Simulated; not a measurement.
Formation energies of neutral defects against the elements (graphite for carbon, diatomic gases, S8), in zinc-blende BN (eV), each at one geometry relaxed with PBE and evaluated with PBE, r2SCAN. Details: 64-site cell; 2×2×2 shifted k-points; charged states image-corrected; no Hubbard U; not converged in cell size; flagged in the runs: for some of the defects a doubtful potential alignment. The rows are drawn at random from this host's settled ones; left out are rows whose spin state changes with the functional.

| defect | PBE | r2SCAN |
|---|---|---|
| Al on the B site | 2.60 | 2.20 |
| Ti on the B site | 6.56 | 6.13 |
| Mo on the B site | 11.64 | 11.46 |
| Y on the B site | 10.09 | 9.85 |
| Co on the B site | 7.20 | 6.91 |

PBE less r2SCAN: over the 5 rows with both numbers, mean 0.31 eV, median 0.29 eV, mean size 0.31 eV, from 0.18 to 0.43 eV.
